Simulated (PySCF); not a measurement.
PySCF 2.14.0, CAM-B3LYP/def2-svp: Zr(OH)2(OMe)2 (C[O][Zr]([OH])([OH])[O]C), 15 atoms. The geometry is a generated start, not checked to be a minimum at this level.

```yaml
task: energy
method: cam-b3lyp
basis: def2-svp
mol.max_memory: 7000 MB
mf.init_guess: minao (default)
mf.DIIS: CDIIS (default)
mf.diis_space: 8 (default)
mf.conv_tol: 1e-09 (default)
mf.grids.level: 3 (default)
effective_core_potentials: those of the basis set, past Kr
basis functions (reference run): 155
grid points (reference run): 185424
```

```xyz
15

Zr     0.7244     0.3578     0.6782
O      1.9276     1.5545     1.5171
H      2.1846     2.3774     1.0781
O     -0.8913     0.4650     1.6711
H     -0.8758     0.9705     2.4971
O      1.2469    -1.4606     0.5502
C      0.2474    -2.2404    -0.0591
H      0.2162    -2.0473    -1.1482
H      0.4791    -3.3052     0.0956
H     -0.7485    -2.0312     0.3916
O      0.3932     1.0093    -1.0679
C     -0.9513     1.0723    -1.4634
H     -1.4495     1.9493    -1.0108
H     -1.0016     1.1752    -2.5582
H     -1.5015     0.1535    -1.1714
```

The reference run uses exact four-centre integrals. One run each, on a shared machine, so no times are given.

Settings tried, all else as in the reference:
- density fitting
- COSX exchange (sgx_fit, pjs) with fitted J, mf.with_df.grids_level_i = 1, mf.with_df.grids_level_f = 1
- density fitting of J alone, exact K
- density fitting, auxbasis = def2-universal-jfit
- COSX exchange (sgx_fit, pjs) with fitted J, mf.with_df.grids_level_i = 1, mf.with_df.grids_level_f = 4
- density fitting, auxbasis = autoaux
- COSX exchange (sgx_fit, pjs) with fitted J, mf.with_df.grids_level_i = 1, mf.with_df.grids_level_f = 2 (default)
- COSX exchange (sgx_fit, pjs) with fitted J, mf.with_df.grids_level_i = 1, mf.with_df.grids_level_f = 3

Task: Which of these stay within 0.10 meV/atom in energy of the reference run?

Result: Within it: density fitting, auxbasis = autoaux. At the edge (between 0.75 and 1.33 times the tolerance): density fitting. Outside: COSX exchange (sgx_fit, pjs) with fitted J, mf.with_df.grids_level_i = 1, mf.with_df.grids_level_f = 2 (default); density fitting of J alone, exact K; COSX exchange (sgx_fit, pjs) with fitted J, mf.with_df.grids_level_i = 1, mf.with_df.grids_level_f = 4; COSX exchange (sgx_fit, pjs) with fitted J, mf.with_df.grids_level_i = 1, mf.with_df.grids_level_f = 3; COSX exchange (sgx_fit, pjs) with fitted J, mf.with_df.grids_level_i = 1, mf.with_df.grids_level_f = 1; density fitting, auxbasis = def2-universal-jfit.

| setting | energy against the reference |
|---|---|
| density fitting, auxbasis = autoaux | −0.031 meV/atom |
| density fitting | −0.13 meV/atom |
| COSX exchange (sgx_fit, pjs) with fitted J, mf.with_df.grids_level_i = 1, mf.with_df.grids_level_f = 2 (default) | −0.25 meV/atom |
| density fitting of J alone, exact K | −0.26 meV/atom |
| COSX exchange (sgx_fit, pjs) with fitted J, mf.with_df.grids_level_i = 1, mf.with_df.grids_level_f = 4 | −0.26 meV/atom |
| COSX exchange (sgx_fit, pjs) with fitted J, mf.with_df.grids_level_i = 1, mf.with_df.grids_level_f = 3 | −0.27 meV/atom |
| COSX exchange (sgx_fit, pjs) with fitted J, mf.with_df.grids_level_i = 1, mf.with_df.grids_level_f = 1 | −0.27 meV/atom |
| density fitting, auxbasis = def2-universal-jfit | +5.8 meV/atom |

Total energies are compared; such shifts often cancel in part in energy differences. sgx_fit (COSX, pjs=True) fits J as well, so its difference is the sum of the grid's shift in exchange and the fit's in Coulomb. def2-universal-jfit is made for Coulomb alone and misses functions that exchange needs. No test of the SCF solution's stability was run. Also tried and not ranked: density fitting, auxbasis = def2-universal-jkfit (same energy as a listed run). The tolerance is a choice made for this comparison.
